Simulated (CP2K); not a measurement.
CP2K run on ZnS (R3m, 2 atoms in the cell): self-consistent single point.

Method of the run: PBE, GPW, DZVP-MOLOPT-SR-GTH basis, GTH-PBE potentials (GTH_POTENTIALS) in CP2K 2026.2.

```
ZnS
1.0
    3.84457     0.00000     0.00000
    1.92229     3.32950     0.00000
    1.92229     1.10983     3.13908
Zn S
1 1
Direct
  0.00531   0.00531   0.00531
  0.25000   0.25000   0.25000
```

Reference input (self-consistent single point, DFT PBE, GPW, DZVP-MOLOPT-SR-GTH basis, GTH-PBE potentials (GTH_POTENTIALS)): CUTOFF = 600 Ry; REL_CUTOFF = 60 Ry; SMEAR/METHOD = FERMI_DIRAC; ELECTRONIC_TEMPERATURE = 232.09 K; KPOINTS/SCHEME = MONKHORST-PACK 4 4 4; GAMMA_CENTERED = T; XC_FUNCTIONAL = PBE; Zn/BASIS_SET = DZVP-MOLOPT-SR-GTH; Zn/POTENTIAL = GTH-PBE-q12; S/BASIS_SET = DZVP-MOLOPT-SR-GTH; S/POTENTIAL = GTH-PBE-q6; METHOD = GPW. This run's input differs from it in these lines:

```diff
@@ -39,4 +39,3 @@
     &KPOINTS
-      SCHEME MONKHORST-PACK 4 4 4
-      GAMMA_CENTERED T
+      SCHEME MONKHORST-PACK 14 14 14
     &END KPOINTS
```

Output (repeated stretches shortened):

```
 SCF WAVEFUNCTION OPTIMIZATION

  Step     Update method      Time    Convergence         Total energy    Change
     1 NoMix/Diag. 0.30E+00      -     1.62860239       -70.8678761054 -7.09E+01
     2 Broy./Diag. 0.30E+00      -     0.06992014       -70.7205736468  1.47E-01
     3 Broy./Diag. 0.30E+00      -     0.05018528       -70.7460709965 -2.55E-02
     4 Broy./Diag. 0.30E+00      -     0.00626190       -70.8005249794 -5.45E-02
     5 Broy./Diag. 0.30E+00      -     0.00417365       -70.8136287625 -1.31E-02
     6 Broy./Diag. 0.30E+00      -     0.00073291       -70.8034824447  1.01E-02
     7 Broy./Diag. 0.30E+00      -     0.00011607       -70.7985558392  4.93E-03
     8 Broy./Diag. 0.30E+00      -     0.00009284       -70.7984928507  6.30E-05
     9 Broy./Diag. 0.30E+00      -     0.00000303       -70.7987701160 -2.77E-04
    10 Broy./Diag. 0.30E+00      -     0.00000211       -70.7987772366 -7.12E-06
    11 Broy./Diag. 0.30E+00      -     0.00000034       -70.7987724085  4.83E-06
  *** SCF run converged in    11 steps ***

  Overlap energy of the core charge distribution:               0.00000000129000
  Self energy of the core charge distribution:               -103.82984772853666
  Core Hamiltonian energy:                                     30.88730815237731
  Hartree energy:                                              13.43102354448497
  Exchange-correlation energy:                                -11.28725637810389
  Electronic entropic energy:                                  -0.00000000000000
  Fermi energy:                                                 0.15344787837497

  Total energy:                                               -70.79877240848828
  Total energy (extrapolated to T->0):                        -70.79877240848828

   [... lines left out ...]

 STRESS| Analytical stress tensor [bar]
 STRESS|                        x                   y                   z
 STRESS|      x        1.30786335131E+04   8.11547880754E+03   5.73858140603E+03
 STRESS|      y        8.11547880754E+03   3.70573994959E+03   3.31240401258E+03
 STRESS|      z        5.73858140603E+03   3.31240401258E+03   1.36392101641E+03
 STRESS| 1/3 Trace                                             6.04943149305E+03
```

The run converged in 11 iterations. Against the reference run the free energy falls by 23.4 meV/atom, the pressure goes from 0.90 to 0.60 GPa, the largest force stays at 0.329 eV/Å and the gap on the mesh goes from 1.974 to 2.109 eV.

The starting cell has typed, rounded lattice constants, without a prior relaxation at this level. Its lattice was rescaled by up to half a per cent. One atom was moved a little off its site on purpose. Values carry the incompleteness of an atom-centred basis. Another mesh or the band path of this cell gives a smaller gap, so this value is not converged in the mesh.

Cost on one core of a shared machine: roughly 70 s.
